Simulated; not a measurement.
Take CsPbBr$_{3}$ in the cubic perovskite structure (space group Pm-3m, No. 221; a = 5.872 Å) as the base.

Modification: Na takes the place of Cs on all its sites; the structure is relaxed again.

Levels (PAW): PBEsol (420 eV, scalar-relativistic without spin-orbit coupling); r2SCAN (500 eV, no SOC); HSE06 (420 eV, spin-orbit coupling left out).

At the geometry relaxed with PBEsol, these levels gave the following band gaps, in ascending order: (a) 1.40 eV, (b) 1.86 eV, (c) 1.99 eV.

### Question
Match each gap to its level.

### Answer
(a) PBEsol; (b) r2SCAN; (c) HSE06.

Single points use the geometry relaxed with PBEsol. The hybrid gap comes from the SCF mesh plus the semilocal run's edge points and a few special points and is an upper bound. With Pb present, leaving out spin-orbit coupling can change the band edges. No phonon test of stability was made. As relaxed here, NaPbBr3 is a hypothetical phase, not in the database extracts checked. Many cubic perovskites are stable only at high temperature; tilts and polar distortions were not tested. This is not the structure that CsPbBr3 has at room temperature and ambient pressure.
